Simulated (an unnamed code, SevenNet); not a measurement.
For Ge (P6₃/mmc, No. 194, 8 atoms in the cell; start mp-1091415; another form than the element's usual one), the machine-learned potential SevenNet-0 (trained on PBE and PBE+U data) gives:

- lattice parameter a = 4.052 Å
- c axis length = 13.392 Å

### Question
What does r²SCAN+rVV10 in the unnamed code (PAW) give for the same quantities?

### Answer

- lattice constant a: 3.989 Å (falls by 1.6 %)
- lattice parameter c: 13.109 Å (shrinks by 2.1 %)

Changes are worked out from the printed values.

Unless a cell is named, each level is at its own relaxed cell (SevenNet-0 23.80, r²SCAN+rVV10 22.58 Å³/atom).

Caveats: the relaxation could not lower the start's symmetry, so the cell can be a saddle point above a distorted one (SevenNet-0). The unnamed code's density-functional and Hartree–Fock values are scalar-relativistic unless marked +SOC, with PAW data made under PBE.

A start named mp-… is a Materials Project structure, which need not be a measured phase.

The unnamed code is a first-principles code.
